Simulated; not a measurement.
Structure of molten indium oxide (In24O36) (periodic cell): The frame is taken from the liquid, at a set temperature of 2400 K (mean kinetic temperature of the stretch 2317 K), run with the CHGNet potential and a short-range wall. O atoms were pushed apart under 1.9 Å during the dynamics, to hinder bonds among them. The volume is set by the preparation, not predicted. It is a model cell: composition and starting density were chosen by hand, and all elements were melted together. Levels lie close to the Fermi energy in this frame, and no moments were tried. The stretch lasted under a few ps.

```
In2O3
1.0
    9.34039     0.00000     0.00000
    0.00000     9.34039     0.00000
    0.00000     0.00000     9.34039
In O
24 36
Cartesian
  0.95126   5.57081   5.71938
  3.37175   5.61108   3.21474
  5.81291   7.99782   7.34952
  6.44762   6.64984   1.54992
  6.10052   2.56083   8.45398
  2.69705   3.00852   0.84450
  0.62684   0.39974   0.63653
  9.00474   3.60994   2.35405
  5.41052   0.89260   4.82403
  9.23061   3.82043   8.85143
  3.50098   1.43001   7.41228
  2.16024   1.93775   3.90754
  3.80603   4.39570   5.89994
  9.03776   8.40467   4.41378
  0.10953   0.95138   6.92796
  3.83224   9.20903   1.55186
  6.15127   6.59250   5.05539
  0.97137   7.03430   1.70843
  2.55070   6.17515   8.73473
  7.34392   0.67736   2.04773
  5.79479   3.52345   1.99960
  2.99278   8.41568   5.09548
  7.31141   4.22302   5.49773
  8.75945   7.10332   7.70074
  7.11899   8.91063   6.02213
  3.86790   0.80869   3.54811
  8.98785   1.17317   4.82592
  2.08756   4.24193   4.51548
  5.66812   1.20610   0.48543
  3.05383   6.81326   1.39418
  2.60295   3.51728   7.22612
  2.90717   6.48781   6.56447
  1.72147   6.56400   4.09106
  2.00451   0.86113   5.67172
  8.01629   6.61310   5.91882
  2.02795   9.15090   2.17716
  0.89523   7.83034   9.27709
  6.05933   5.40695   6.72560
  8.67870   4.70224   4.22825
  3.81674   3.45202   2.81171
  0.45365   5.32460   7.52404
  5.33863   4.62274   4.51387
  7.76332   2.37606   1.10316
  1.18293   4.80422   0.80099
  6.55848   1.99041   3.29294
  5.10198   2.34950   6.54844
  8.45248   7.79765   2.59858
  4.10756   8.47057   8.92179
  4.47127   9.00571   6.16539
  3.13761   1.30530   0.13281
  1.03328   2.10745   8.79407
  7.86467   3.77387   7.40888
  5.65832   8.31302   1.93115
  7.08855   6.80912   8.75775
  4.50077   3.82057   0.11378
  4.65195   7.01786   3.94278
  0.72748   8.23267   6.34049
  1.27915   2.53985   2.24237
  8.41787   9.18116   8.53482
  7.68286   4.93659   1.08318
```

Level of theory: PBE, scalar-relativistic without spin-orbit coupling (plane waves to 420 eV, PAW). Sampling: the zone centre alone; Fermi-Dirac width 0.1 eV; no spin polarisation. One k-point is coarse where levels lie close to the Fermi energy, as here: forces can move by some tenths of an eV/Å on a denser mesh.

Problem. What static pressure (without the ions' kinetic part) does the frame have on this sampling and cutoff?

Solution. 10.33 GPa

Problem. Which atoms bear the largest forces, and how large is the r.m.s. force component?

Solution. O36 (5.35 eV/Å along [-0.97, -0.03, 0.24]), In22 (5.15 eV/Å along [-0.66, -0.69, -0.30]), In3 (4.66 eV/Å along [-0.05, -0.08, 1.00]), In6 (4.21 eV/Å along [0.15, 0.98, 0.12]), In20 (4.15 eV/Å along [-0.37, -0.87, -0.34]), O33 (4.08 eV/Å along [-0.21, 0.90, -0.39]), In9 (3.98 eV/Å along [0.91, 0.41, 0.09]), In8 (3.92 eV/Å along [-0.50, 0.68, 0.53]). The r.m.s. component is 1.60 eV/Å.
